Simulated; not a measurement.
A computed series for KMgF3: response to strain

The parent structure is KMgF₃ in the cubic perovskite structure (space group Pm-3m, No. 221).

```yaml
crystal:
  lattice:
    - [4.05412, 0.00000, 0.00000]
    - [0.00000, 4.05412, 0.00000]
    - [0.00000, 0.00000, 4.05412]
  atoms:
    - { symbol: K, position: [0.00000, 0.00000, 0.00000] }
    - { symbol: Mg, position: [0.50000, 0.50000, 0.50000] }
    - { symbol: F, position: [0.50000, 0.00000, 0.50000] }
    - { symbol: F, position: [0.00000, 0.50000, 0.50000] }
    - { symbol: F, position: [0.50000, 0.50000, 0.00000] }
```

Cartesian axes are those of the cell as printed.

Strains are applied to the cell and any free atomic positions relax; under biaxial strain the out-of-plane vector relaxes too.

Level of theory: PBE, PAW, 420 eV (no spin-orbit coupling).

Notes on the quantities. energy relative to the base: free energy F.

```csv
"biaxial strain, plane normal [111], relaxed out of plane (%)",energy relative to the base (meV/atom)
0,0.0
0.5,0.3
1,?
1.5,2.5
2,4.4
2.5,6.9
```

Q: Fit ΔE = Aε² + Bε³ (ε in %) to the rows shown and predict the withheld row.

A: Least squares on the printed values gives A = 1.11 and B = -0.0032 meV/atom (largest residual 0.0 meV/atom); this predicts 1.1 meV/atom, and the run gives 1.1 meV/atom, in agreement.

No phonon test of stability was made.
